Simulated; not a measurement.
B interstitial in hcp Ru, started in a tetrahedral void (four nearest Ru) and relaxed with the starting symmetry kept. The roomier octahedral void is not compared here, so the end point need not be the stable site. Level of theory: PBE, PAW (plane waves to 420 eV).

Input:

Input:
```yaml
crystal:
  lattice:
    - [8.16386403, 0.0, 0.0]
    - [0.0, 9.42681818, 0.0]
    - [0.0, 0.0, 8.58596098]
  atoms:
    - { symbol: Ru, position: [0.0, 0.1666124, 0.125] }
    - { symbol: Ru, position: [0.0, 0.3333876, 0.375] }
    - { symbol: Ru, position: [0.1666666667, 0.0833876, 0.375] }
    - { symbol: Ru, position: [0.1666666667, 0.4166124, 0.125] }
    - { symbol: Ru, position: [0.0, 0.1666124, 0.625] }
    - { symbol: Ru, position: [0.0, 0.3333876, 0.875] }
    - { symbol: Ru, position: [0.1666666667, 0.0833876, 0.875] }
    - { symbol: Ru, position: [0.1666666667, 0.4166124, 0.625] }
    - { symbol: Ru, position: [0.0, 0.6666124, 0.125] }
    - { symbol: Ru, position: [0.0, 0.8333876, 0.375] }
    - { symbol: Ru, position: [0.1666666667, 0.5833876, 0.375] }
    - { symbol: Ru, position: [0.1666666667, 0.9166124, 0.125] }
    - { symbol: Ru, position: [0.0, 0.6666124, 0.625] }
    - { symbol: Ru, position: [0.0, 0.8333876, 0.875] }
    - { symbol: Ru, position: [0.1666666667, 0.5833876, 0.875] }
    - { symbol: Ru, position: [0.1666666667, 0.9166124, 0.625] }
    - { symbol: Ru, position: [0.3333333333, 0.1666124, 0.125] }
    - { symbol: Ru, position: [0.3333333333, 0.3333876, 0.375] }
    - { symbol: Ru, position: [0.5, 0.0833876, 0.375] }
    - { symbol: Ru, position: [0.5, 0.4166124, 0.125] }
    - { symbol: Ru, position: [0.3333333333, 0.1666124, 0.625] }
    - { symbol: Ru, position: [0.3333333333, 0.3333876, 0.875] }
    - { symbol: Ru, position: [0.5, 0.0833876, 0.875] }
    - { symbol: Ru, position: [0.5, 0.4166124, 0.625] }
    - { symbol: Ru, position: [0.3333333333, 0.6666124, 0.125] }
    - { symbol: Ru, position: [0.3333333333, 0.8333876, 0.375] }
    - { symbol: Ru, position: [0.5, 0.5833876, 0.375] }
    - { symbol: Ru, position: [0.5, 0.9166124, 0.125] }
    - { symbol: Ru, position: [0.3333333333, 0.6666124, 0.625] }
    - { symbol: Ru, position: [0.3333333333, 0.8333876, 0.875] }
    - { symbol: Ru, position: [0.5, 0.5833876, 0.875] }
    - { symbol: Ru, position: [0.5, 0.9166124, 0.625] }
    - { symbol: Ru, position: [0.6666666667, 0.1666124, 0.125] }
    - { symbol: Ru, position: [0.6666666667, 0.3333876, 0.375] }
    - { symbol: Ru, position: [0.8333333333, 0.0833876, 0.375] }
    - { symbol: Ru, position: [0.8333333333, 0.4166124, 0.125] }
    - { symbol: Ru, position: [0.6666666667, 0.1666124, 0.625] }
    - { symbol: Ru, position: [0.6666666667, 0.3333876, 0.875] }
    - { symbol: Ru, position: [0.8333333333, 0.0833876, 0.875] }
    - { symbol: Ru, position: [0.8333333333, 0.4166124, 0.625] }
    - { symbol: Ru, position: [0.6666666667, 0.6666124, 0.125] }
    - { symbol: Ru, position: [0.6666666667, 0.8333876, 0.375] }
    - { symbol: Ru, position: [0.8333333333, 0.5833876, 0.375] }
    - { symbol: Ru, position: [0.8333333333, 0.9166124, 0.125] }
    - { symbol: Ru, position: [0.6666666667, 0.6666124, 0.625] }
    - { symbol: Ru, position: [0.6666666667, 0.8333876, 0.875] }
    - { symbol: Ru, position: [0.8333333333, 0.5833876, 0.875] }
    - { symbol: Ru, position: [0.8333333333, 0.9166124, 0.625] }
    - { symbol: B, position: [0.0, 0.166667, 0.4332] }
  host:
    repeats: [3, 2, 2]
    atoms:
      - { symbol: Ru, position: [0.0, 0.3332248, 0.25] }
      - { symbol: Ru, position: [0.0, 0.6667752, 0.75] }
      - { symbol: Ru, position: [0.5, 0.1667752, 0.75] }
      - { symbol: Ru, position: [0.5, 0.8332248, 0.25] }
basis:
  ecutwfc: 420
  ecutrho_ratio: 4
  xc_grid: 2
kpoints:
  mp_grid: { grid: [4, 4, 4], shift: [0.5, 0.5, 0.5] }
hamiltonian:
  xc: pbe
  dispersion: none
  pseudopotentials: { paw: { folder: ./paw }, kind: paw }
scf:
  n_extra_bands: 87
  occupations: { method: fermi_dirac, width: 0.05 }
relax:
  f_tol: 0.02
  max_steps: 90
checkpoint:
  write: qp0m0.run
  write_every: 1000
output:
  forces: true
```

Log, shortened and rounded:

```
Relaxation: its limit of steps is 90 (relax.max_steps)
WARN dft: RAYON_NUM_THREADS=8 ignored (pool sized by the plan → 8); use --threads N
Pseudopotentials: kind: paw
Pseudopotential: Ru, paw, valence charge 16
Pseudopotential: B, paw, valence charge 3
Functional definition: PBE
Crystal: 49 atoms, lattice volume = 660.769 Å³
Basis set: ecut = 420 eV, 12969 PW (Γ), exchange–correlation on 120×128×120 points (8 copies of the dense FFT grid, shifted against one another)
Bands: 473, of which v1, the nominal top of the filled ones, is band 386 counted from 1 (385 counted from 0)
Symmetry: 2 space group operations
Space group: Pm (ITA 6), of the structure as read, at distance tolerance 8.7e-5 Å
k-points: 16 of 64 (time reversal used)
Initial density: superposition of atomic densities (chi_scale 0.1, normalization cell, long waves kept (reshape's long-wave potential 0.03 eV rms))
Initial wavefunctions: pseudopotential atomic-orbital guess
Eigensolver: davidson
Functional: x = pbe(κ = 0.804, μ = 0.219515), c = pbe(β = 0.066725)
SCF iter   1: F=—  HF=-282363.923009 eV  |F-HF|=—  |Δ(HF+E_count)|=         —  Δρ=1.31e-1  dr2=1.51e2  ethr=3.10e-3  ⟨swp⟩=5.0  Hψ=25194  notcnv=0  defer=105
all-band conjugate gradients solve this SCF's bands
preconditioner: auto → Kerker (q_TF=auto, 2.799 Å⁻¹)
SCF iter   2: F=—  HF=-282335.636966 eV  |F-HF|=—  |Δ(HF+E_count)|=    2.83e1  Δρ=6.55e-2  dr2=4.40e1  ethr=3.10e-3  ⟨swp⟩=2.8  Hψ=14386  notcnv=0  defer=622
SCF iter   3: F=—  HF=-282326.803230 eV  |F-HF|=—  |Δ(HF+E_count)|=    8.83e0  Δρ=9.15e-3  dr2=1.06e0  ethr=3.10e-3  ⟨swp⟩=3.6  Hψ=13827  notcnv=0  defer=619
SCF iter   4: F=—  HF=-282326.826521 eV  |F-HF|=—  |Δ(HF+E_count)|=   2.33e-2  Δρ=1.88e-3  dr2=1.16e-1  ethr=1.37e-4  ⟨swp⟩=2.9  Hψ=14883  notcnv=0  defer=471
SCF iter   5: F=—  HF=-282326.820938 eV  |F-HF|=—  |Δ(HF+E_count)|=   5.58e-3  Δρ=5.08e-4  dr2=4.08e-3  ethr=1.51e-5  ⟨swp⟩=1.2  Hψ=7211  notcnv=0  defer=467
SCF iter   6: F=—  HF=-282326.819760 eV  |F-HF|=—  |Δ(HF+E_count)|=   1.18e-3  Δρ=1.60e-4  dr2=7.53e-4  ethr=5.29e-7  ⟨swp⟩=2.0  Hψ=12353  notcnv=0  defer=467
SCF iter   7: F=—  HF=-282326.819714 eV  |F-HF|=—  |Δ(HF+E_count)|=   4.61e-5  Δρ=4.29e-5  dr2=2.43e-5  ethr=9.77e-8  ⟨swp⟩=1.4  Hψ=7395  notcnv=0  defer=467
SCF iter   8: F=-282326.819711 eV  HF=-282326.819712 eV  |F-HF|=7.57e-7  |Δ(HF+E_count)|=   1.55e-6  Δρ=1.03e-5  dr2=1.09e-6  ethr=1.30e-9  ⟨swp⟩=4.0  Hψ=20115  notcnv=0
SCF 1 converged in 8 iterations: F = -282326.819711 eV  dr2 = 1.09e-6
relax step   1: F+E_penalty+E_count = -282326.81971144 eV  Δ(F+E_penalty+E_count) = +0.000e0 eV  max|allowed force component| = 1.247e1 eV/Å  Δτ_max = 0.0000 Å  (8 SCF iters, dr2 threshold 1.00e-5 eV, accepted)
relax step   2: F+E_penalty+E_count = -282331.13835045 eV  Δ(F+E_penalty+E_count) = -4.319e0 eV  max|allowed force component| = 4.431e0 eV/Å  Δτ_max = 0.1423 Å  (6 SCF iters, dr2 threshold 1.00e-4 eV, accepted)
relax step   3: F+E_penalty+E_count = -282332.18637589 eV  Δ(F+E_penalty+E_count) = -1.048e0 eV  max|allowed force component| = 6.343e-1 eV/Å  Δτ_max = 0.1041 Å  (6 SCF iters, dr2 threshold 1.00e-4 eV, accepted)
relax step   4: F+E_penalty+E_count = -282332.26189828 eV  Δ(F+E_penalty+E_count) = -7.552e-2 eV  max|allowed force component| = 4.906e-1 eV/Å  Δτ_max = 0.1038 Å  (6 SCF iters, dr2 threshold 2.51e-5 eV, accepted)
relax step   5: F+E_penalty+E_count = -282332.31034026 eV  Δ(F+E_penalty+E_count) = -4.844e-2 eV  max|allowed force component| = 3.760e-1 eV/Å  Δτ_max = 0.2000 Å  (6 SCF iters, dr2 threshold 1.50e-5 eV, accepted)
relax step   6: F+E_penalty+E_count = -282332.32678466 eV  Δ(F+E_penalty+E_count) = -1.644e-2 eV  max|allowed force component| = 1.430e-1 eV/Å  Δτ_max = 0.1070 Å  (6 SCF iters, dr2 threshold 8.31e-5 eV, accepted)
relax step   7: F+E_penalty+E_count = -282332.32908866 eV  Δ(F+E_penalty+E_count) = -2.304e-3 eV  max|allowed force component| = 4.316e-2 eV/Å  Δτ_max = 0.0103 Å  (6 SCF iters, dr2 threshold 2.96e-6 eV, accepted)
relax step   8: F+E_penalty+E_count = -282332.32932466 eV  Δ(F+E_penalty+E_count) = -2.360e-4 eV  max|allowed force component| = 1.328e-2 eV/Å  Δτ_max = 0.0064 Å  (6 SCF iters, accepted)
the relaxation is at rest under the 2 symmetry operations that the run kept from its start: a minimum is not shown …
SCF converged after 6 iterations
Free energy (F): -282332.329325 eV
Harris-Foulkes:  -282332.329325 eV  (|F-HF|=9.90e-10)
Internal energy: -282331.982378 eV  (E = F + TS)
E sigma→0 (E₀):  -282332.155851 eV
Entropy (-TS):   -0.346947 eV (-7.081 meV/atom)
Fermi energy:    23.099582 eV
--- Per-component energies (eV) ---
  E_band       = -2829.142733
  E_kinetic    = 22153.493045
  E_local      = -61707.560011  (includes V_loc(G=0)·N_el)
  E_nonlocal   = 19813.207168
  E_hartree    = 20507.071167
  E_xc         = -8200.163561
  E_vxc        = -10367.681451  (∫ρ·V_xc dr)
  E_paw        = -168152.304838  (= ΣΔE_a)
  E_vpaw       = -13734.774326  (= ΣTr[D̂ρ^β])
  E_aug_tail   = 0.030506  (compensation charges beyond the density's cutoff)
  E_ewald      = -106745.755855
  E_smearing   = -0.346947  (= −TS)
  E_closure    = -0.000000  (closes the sum)
  Σ components = -282332.329325   (vs F -282332.329325, Δ=0.00e0)
  [band-id]    e_kinetic+e_local+e_nonlocal+2·e_hartree+e_vxc+e_vpaw+e_augmentation_tail = -2829.142734   (vs E_band -2829.142733, Δ=-4.92e-7)
--- Forces (eV/Å), atoms counted from 1 ---
  atom   1  Ru    -0.00000000    -0.00480232    -0.00001825
  atom   2  Ru    -0.00000000    -0.00711855    -0.00011943
  atom   3  Ru     0.00108375    -0.00020362     0.00205366
  atom   4  Ru    -0.00131063     0.00211173     0.00091502
  atom   5  Ru    -0.00000000    -0.00625073     0.00035444
  atom   6  Ru    -0.00000000     0.00231949     0.00117091
  atom   7  Ru     0.00353963     0.00190003    -0.00045100
  atom   8  Ru     0.00116336    -0.00181323    -0.00126221
  atom   9  Ru     0.00000000     0.00123178    -0.00035378
  atom  10  Ru    -0.00000000    -0.00161541     0.00011714
  atom  11  Ru    -0.00000622     0.00003905    -0.00116043
  atom  12  Ru     0.00105742     0.00097950     0.00131704
  atom  13  Ru     0.00000000     0.00557673     0.00386646
  atom  14  Ru    -0.00000000    -0.00087465     0.00018525
  atom  15  Ru    -0.00061172    -0.00189794    -0.00031016
  atom  16  Ru     0.00060051    -0.00035580    -0.00176576
  atom  17  Ru     0.00054590     0.00124808     0.00073272
  atom  18  Ru    -0.00058328     0.00084476     0.00057828
  atom  19  Ru     0.00000000     0.00182862     0.00046129
  atom  20  Ru    -0.00000000    -0.00178230    -0.00121515
  atom  21  Ru     0.00167508     0.00052262    -0.00058176
  atom  22  Ru    -0.00408239    -0.00095096    -0.00086473
  atom  23  Ru    -0.00000000    -0.00324087     0.00029504
  atom  24  Ru    -0.00000000    -0.00127000     0.00089731
  atom  25  Ru     0.00048218    -0.00022207     0.00019367
  atom  26  Ru    -0.00298962     0.00113270    -0.00060000
  atom  27  Ru     0.00000000    -0.00048141     0.00109796
  atom  28  Ru     0.00000000    -0.00732756    -0.01071895
  atom  29  Ru     0.00138035     0.00080174    -0.00072391
  atom  30  Ru     0.00145273     0.00122948     0.00062288
  atom  31  Ru    -0.00000000     0.00206066     0.00096974
  atom  32  Ru     0.00000000    -0.00226700     0.00494451
  atom  33  Ru    -0.00054590     0.00124808     0.00073272
  atom  34  Ru     0.00058328     0.00084476     0.00057828
  atom  35  Ru    -0.00108375    -0.00020362     0.00205366
  atom  36  Ru     0.00131063     0.00211173     0.00091502
  atom  37  Ru    -0.00167508     0.00052262    -0.00058176
  atom  38  Ru     0.00408239    -0.00095096    -0.00086473
  atom  39  Ru    -0.00353963     0.00190003    -0.00045100
  atom  40  Ru    -0.00116336    -0.00181323    -0.00126221
  atom  41  Ru    -0.00048218    -0.00022207     0.00019367
  atom  42  Ru     0.00298962     0.00113270    -0.00060000
  atom  43  Ru     0.00000622     0.00003905    -0.00116043
  atom  44  Ru    -0.00105742     0.00097950     0.00131704
  atom  45  Ru    -0.00138035     0.00080174    -0.00072391
  atom  46  Ru    -0.00145273     0.00122948     0.00062288
  atom  47  Ru     0.00061172    -0.00189794    -0.00031016
  atom  48  Ru    -0.00060051    -0.00035580    -0.00176576
  atom  49  B      0.00000000     0.01327665     0.00066973
  max |Σ_I F_I| component: 9.13e-6 eV/Å
--- Band table ---
  band table: none
--- Relaxed structure (8 steps of the walk, 8 accepted, 0 SCFs on fresh bases) ---
  F+E_penalty+E_count = -282332.32932466 eV   max|allowed force component| = 1.328e-2 eV/Å
  atoms:
    - { symbol: Ru, position: [8.49094e-19, 0.166586, 0.130816] }
    - { symbol: Ru, position: [-4.46168e-18, 0.367919, 0.373274] }
    - { symbol: Ru, position: [0.197353, 0.065636, 0.373517] }
    - { symbol: Ru, position: [0.168813, 0.419389, 0.122792] }
    - { symbol: Ru, position: [6.28174e-19, 0.166420, 0.628741] }
    - { symbol: Ru, position: [3.68019e-19, 0.333310, 0.876639] }
    - { symbol: Ru, position: [0.166561, 0.082937, 0.876773] }
    - { symbol: Ru, position: [0.168156, 0.419244, 0.628659] }
    - { symbol: Ru, position: [8.68276e-21, 0.667459, 0.124576] }
    - { symbol: Ru, position: [2.43504e-19, 0.833837, 0.376151] }
    - { symbol: Ru, position: [0.173239, 0.588751, 0.376304] }
    - { symbol: Ru, position: [0.168134, 0.913375, 0.122802] }
    - { symbol: Ru, position: [2.97342e-19, 0.667426, 0.627012] }
    - { symbol: Ru, position: [3.5821e-19, 0.832648, 0.875828] }
    - { symbol: Ru, position: [0.166904, 0.584398, 0.876039] }
    - { symbol: Ru, position: [0.168073, 0.914063, 0.628846] }
    - { symbol: Ru, position: [0.335213, 0.167399, 0.122380] }
    - { symbol: Ru, position: [0.332593, 0.332703, 0.376175] }
    - { symbol: Ru, position: [0.500000, 0.090100, 0.376768] }
    - { symbol: Ru, position: [0.500000, 0.415454, 0.124494] }
    - { symbol: Ru, position: [0.334655, 0.167200, 0.629342] }
    - { symbol: Ru, position: [0.333542, 0.333535, 0.875816] }
    - { symbol: Ru, position: [0.500000, 0.083668, 0.876143] }
    - { symbol: Ru, position: [0.500000, 0.415459, 0.627335] }
    - { symbol: Ru, position: [0.334657, 0.666286, 0.124597] }
    - { symbol: Ru, position: [0.335176, 0.826267, 0.376308] }
    - { symbol: Ru, position: [0.500000, 0.580838, 0.375832] }
    - { symbol: Ru, position: [0.500000, 0.916939, 0.124207] }
    - { symbol: Ru, position: [0.334550, 0.666190, 0.627545] }
    - { symbol: Ru, position: [0.333787, 0.832445, 0.875929] }
    - { symbol: Ru, position: [0.500000, 0.582596, 0.875781] }
    - { symbol: Ru, position: [0.500000, 0.917018, 0.627589] }
    - { symbol: Ru, position: [0.664787, 0.167399, 0.122380] }
    - { symbol: Ru, position: [0.667407, 0.332703, 0.376175] }
    - { symbol: Ru, position: [0.802647, 0.065636, 0.373517] }
    - { symbol: Ru, position: [0.831187, 0.419389, 0.122792] }
    - { symbol: Ru, position: [0.665345, 0.167200, 0.629342] }
    - { symbol: Ru, position: [0.666458, 0.333535, 0.875816] }
    - { symbol: Ru, position: [0.833439, 0.082937, 0.876773] }
    - { symbol: Ru, position: [0.831844, 0.419244, 0.628659] }
    - { symbol: Ru, position: [0.665343, 0.666286, 0.124597] }
    - { symbol: Ru, position: [0.664824, 0.826267, 0.376308] }
    - { symbol: Ru, position: [0.826761, 0.588751, 0.376304] }
    - { symbol: Ru, position: [0.831866, 0.913375, 0.122802] }
    - { symbol: Ru, position: [0.665450, 0.666190, 0.627545] }
    - { symbol: Ru, position: [0.666213, 0.832445, 0.875929] }
    - { symbol: Ru, position: [0.833096, 0.584398, 0.876039] }
    - { symbol: Ru, position: [0.831927, 0.914063, 0.628846] }
    - { symbol: B, position: [-5.87938e-18, 0.169355, 0.384371] }
```
